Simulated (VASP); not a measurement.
KBr: energy against strain

KBr (rock salt, Fm-3m, 35.228 Å³/atom and stress up to 0.01 GPa in the relaxed cell, cube axes along x, y and z) under an equal strain ε along x and y, with z held. PBEsol in VASP (plane waves, PAW), 480 eV, 8×8×8 Γ-centred mesh, Gaussian smearing 0.05 eV; ions are relaxed, or left where forces stay under 0.02 eV/Å, within the symmetry of each cell.

Here s stands for strain and y for E less E0.

```
strain (%)  E less E0 (meV/atom)
----------  --------------------
-1.50                       2.36
-1.00                       1.06
-0.50                       0.29
0.00                        0.00
0.50                        0.17
1.00                        0.77
1.50                        1.77
3.00                           ?
```

Taking a parabola for y over the 7 complete rows: Least squares gives y = 0.000 - 0.1764·s + 0.9176·s². Residuals (row less fit): 0.031, -0.034, -0.028, 0.000, 0.029, 0.029, -0.030; standard error 0.037 (degrees of freedom: 4). Twice the quadratic coefficient over the volume, 2 × 0.9176 meV × 10⁴ × 0.1602 / 35.228 Å³, is the elastic constants 2(C11 + C12) = 83 ± 1 GPa (± standard error of the fit, which holds the terms cut off).

### Question
Predict the withheld y at s = 3.00 from the fit, and compare with the calculation.

### Answer
y = 0.000 - 0.1764 × 3.0 + 0.9176 × 3.0² = 7.729 meV/atom. The calculation gives 6.90 meV/atom, 0.829 meV/atom below the prediction (12.0 % of the range of y in the table). The row lies outside the fitted rows, so this is an extrapolation. From the scatter of the fitted rows alone, a prediction at this place has a standard error of 0.141 meV/atom, so the miss is 5.9 times that.

A polynomial of degree 3 through the 12 other runs of the series gives 6.86 there, so most of the miss is curvature that the fit leaves out. Rows are the converged runs of the series near zero and its far end, less any whose ions stayed unrelaxed beside relaxed ones; series whose fitted rows scatter by over a few per cent of the range, as at a crossing or softening among them, aren't shown in this form. Most that stay on the fit to the last digits aren't either.
